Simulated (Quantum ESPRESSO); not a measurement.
**Input and output of a self-consistent single point for LiAl₃ (I4/mmm, 4 atoms in the cell) (Quantum ESPRESSO)**

Computed with PBEsol, GBRV 1.5 ultrasoft (PBESOL) pseudopotentials (plane waves; Quantum ESPRESSO).

The input file:

```fortran
&CONTROL
  calculation = 'scf',
  prefix = 'LiAl3',
  outdir = './tmp',
  pseudo_dir = './',
  tprnfor = .true.,
  tstress = .true.,
/
&SYSTEM
  ibrav = 7,
  celldm(1) = 7.627932414,
  celldm(3) = 1.99090951432,
  nat = 4,
  ntyp = 2,
  ecutwfc = 40,
  ecutrho = 200,
  occupations = 'smearing',
  smearing = 'fd',
  degauss = 0.0073499,
/
&ELECTRONS
  conv_thr = 1e-8,
/
ATOMIC_SPECIES
Li     6.9400  li_pbesol_v1.4.uspp.F.UPF
Al    26.9815  al_pbesol_v1.uspp.F.UPF
ATOMIC_POSITIONS {crystal}
Li    0.000000000    0.000000000    0.000000000
Al   -0.500000000    0.250000000    0.750000000
Al   -0.500000000    0.750000000    0.250000000
Al    0.000000000    0.500000000    0.500000000
K_POINTS {automatic}
9 9 9  0 0 0
```

The program printed (abridged):

```
     G-vector sticks info
     --------------------
     sticks:   dense  smooth     PW     G-vecs:    dense   smooth      PW
     Sum        1023     825    255                21027    15115    2625

     bravais-lattice index     =            7
     lattice parameter (alat)  =       7.6279  a.u.
     unit-cell volume          =     441.8166 (a.u.)^3
     number of atoms/cell      =            4
     number of atomic types    =            2
     number of electrons       =        12.00
     number of Kohn-Sham states=           10
     kinetic-energy cutoff     =      40.0000  Ry
     charge density cutoff     =     200.0000  Ry
     scf convergence threshold =      1.0E-08
     mixing beta               =       0.7000
     number of iterations used =            8  plain     mixing
     Exchange-correlation= SLA  PW   PSX  PSC
                           (   1   4  10   8   0   0   0)

     crystal axes: (cart. coord. in units of alat)
               a(1) = (   0.500000  -0.500000   0.995455 )
               a(2) = (   0.500000   0.500000   0.995455 )
               a(3) = (  -0.500000  -0.500000   0.995455 )

     reciprocal axes: (cart. coord. in units 2 pi/alat)
               b(1) = (  1.000000 -1.000000  0.000000 )
               b(2) = (  0.000000  1.000000  0.502283 )
               b(3) = ( -1.000000  0.000000  0.502283 )

     ./li_pbesol_v1.4.uspp.F.UPF
     Pseudo is Ultrasoft, Zval =  3.0
     Using radial grid of  751 points,  5 beta functions with:
     Q(r) pseudized with 10 coefficients,  rinner =    1.150   1.150   1.150

     ./al_pbesol_v1.uspp.F.UPF
     Pseudo is Ultrasoft + core correction, Zval =  3.0
     Using radial grid of  893 points,  3 beta functions with:
     Q(r) pseudized with  8 coefficients,  rinner =    0.900   0.900   0.900
                                                       0.900   0.900

     atomic species   valence    mass     pseudopotential
     Li                3.00     6.94000     Li( 1.00)
     Al                3.00    26.98150     Al( 1.00)

     16 Sym. Ops., with inversion, found

   Cartesian axes

     site n.     atom                  positions (alat units)
         1        Li     tau(   1) = (   0.0000000   0.0000000   0.0000000  )
         2        Al     tau(   2) = (  -0.5000000   0.0000000   0.4977274  )
         3        Al     tau(   3) = (   0.0000000   0.5000000   0.4977274  )
         4        Al     tau(   4) = (   0.0000000   0.0000000   0.9954548  )

     number of k points=    75  Fermi-Dirac smearing, width (Ry)=  0.0073
                       cart. coord. in units 2pi/alat
        k(    1) = (   0.0000000   0.0000000   0.0000000), wk =   0.0027435
        k(    2) = (  -0.1111111   0.0000000   0.0558092), wk =   0.0219479
        k(    3) = (  -0.2222222   0.0000000   0.1116184), wk =   0.0219479
   [... 72 lines left out ...]

     Dense  grid:    21027 G-vectors     FFT dimensions: (  45,  45,  45)

     Smooth grid:    15115 G-vectors     FFT dimensions: (  40,  40,  40)

     Initial potential from superposition of free atoms

     starting charge      11.5421, renormalised to      12.0000

     Self-consistent Calculation

     iteration #  1     ecut=    40.00 Ry     beta= 0.70
     Davidson diagonalization with overlap
     ethr =  1.00E-02,  avg # of iterations =  3.2

     Threshold (ethr) on eigenvalues was too large:
     Diagonalizing with lowered threshold

     Davidson diagonalization with overlap
     ethr =  2.41E-04,  avg # of iterations =  4.2

     total energy              =     -34.38658272 Ry
     estimated scf accuracy    <       0.02970205 Ry

     iteration #  2     ecut=    40.00 Ry     beta= 0.70
     Davidson diagonalization with overlap
     ethr =  2.48E-04,  avg # of iterations =  1.0

     total energy              =     -34.38715427 Ry
     estimated scf accuracy    <       0.00163464 Ry

     iteration #  3     ecut=    40.00 Ry     beta= 0.70
     Davidson diagonalization with overlap
     ethr =  1.36E-05,  avg # of iterations =  5.4

     total energy              =     -34.38752061 Ry
     estimated scf accuracy    <       0.00002249 Ry

     iteration #  4     ecut=    40.00 Ry     beta= 0.70
     Davidson diagonalization with overlap
     ethr =  1.87E-07,  avg # of iterations =  4.8

     total energy              =     -34.38753732 Ry
     estimated scf accuracy    <       0.00000406 Ry

     iteration #  5     ecut=    40.00 Ry     beta= 0.70
     Davidson diagonalization with overlap
     ethr =  3.38E-08,  avg # of iterations =  2.0

     total energy              =     -34.38753805 Ry
     estimated scf accuracy    <       0.00000015 Ry

     iteration #  6     ecut=    40.00 Ry     beta= 0.70
     Davidson diagonalization with overlap
     ethr =  1.26E-09,  avg # of iterations =  3.4

     End of self-consistent calculation

          k = 0.0000 0.0000 0.0000 (  1855 PWs)   bands (ev):

   -39.1572  -3.5896   4.2743   5.9411   6.0532   6.0532   6.9130   6.9130
     7.6159   7.6311

          k =-0.1111 0.0000 0.0558 (  1893 PWs)   bands (ev):

   -39.1572  -3.4603   3.8993   4.8376   5.8303   5.9717   6.6558   7.2445
     7.7137   8.5419

   [... 73 blocks of this kind left out ...]

     the Fermi energy is     6.3153 ev

!    total energy              =     -34.38753811 Ry
     estimated scf accuracy    <          2.0E-09 Ry
     smearing contrib. (-TS)   =      -0.00328802 Ry
     internal energy E=F+TS    =     -34.38425010 Ry

     The total energy is F=E-TS. E is the sum of the following terms:
     one-electron contribution =      -0.28511274 Ry
     hartree contribution      =       3.57622286 Ry
     xc contribution           =     -16.00424324 Ry
     ewald contribution        =     -21.67111698 Ry

     convergence has been achieved in   6 iterations

     Forces acting on atoms (cartesian axes, Ry/au):

     atom    1 type  1   force =     0.00000000    0.00000000   -0.00000000
   [... zero for the other atoms too ...]

     Total force =     0.000000     Total SCF correction =     0.000000

          total   stress  (Ry/bohr**3)                   (kbar)     P=      -12.50
  -0.00009213   0.00000000   0.00000000          -13.55        0.00        0.00
   0.00000000  -0.00009213  -0.00000000            0.00      -13.55       -0.00
   0.00000000  -0.00000000  -0.00007063            0.00       -0.00      -10.39

   JOB DONE.
```

The run converged in 6 iterations.

The starting cell comes from a database of computed structures (which also holds hypothetical and non-ambient phases and stackings), without a prior relaxation at this level. Its lattice was rescaled by a random factor within 2.5 % of one.
